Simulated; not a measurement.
A structure of (Te,Se) alloy cell SeTe (trigonal selenium type start) off equilibrium:

```xyz
12
Lattice="-4.4507 0.0000 -5.3950 4.4507 0.0000 -5.3950 0.0000 -7.7088 0.0000" Properties=species:S:1:pos:R:3 pbc="T T T"
Se    -1.0828    -3.8544    -3.5967
Se    -1.0829    -3.8544    -8.9917
Te     1.1425     0.0000    -3.5967
Te     1.1425     0.0000    -8.9917
Se     1.6541    -2.8650    -7.1934
Se    -2.7966    -2.8650    -7.1934
Te    -0.5712    -6.7194    -1.7983
Te    -0.5712    -6.7194    -7.1934
Te    -0.5712    -0.9894    -5.3950
Te     3.8794    -0.9894    -5.3950
Se     1.6541    -4.8438    -5.3950
Se    -2.7966    -4.8438    -5.3950
```

All values below come from PBE+D3(BJ) (plane waves to 420 eV, PAW). No spin–orbit coupling. Its k-point mesh 3×3×3, Fermi–Dirac width 0.01 eV.

Q: What forces act on the atoms (eV/Å, in the order given), and what is the pressure?

A: 
```csv
atom,Fx,Fy,Fz
Se1,-1.330,0.000,0.000
Se2,-1.330,0.000,0.000
Te3,1.632,0.000,0.000
Te4,1.632,0.000,0.000
Se5,0.524,-1.199,-0.194
Se6,0.524,-1.199,-0.194
Te7,-0.675,1.773,0.276
Te8,-0.675,1.773,0.276
Te9,-0.675,-1.773,-0.276
Te10,-0.675,-1.773,-0.276
Se11,0.524,1.199,0.194
Se12,0.524,1.199,0.194
```

Pressure: -0.68 GPa.
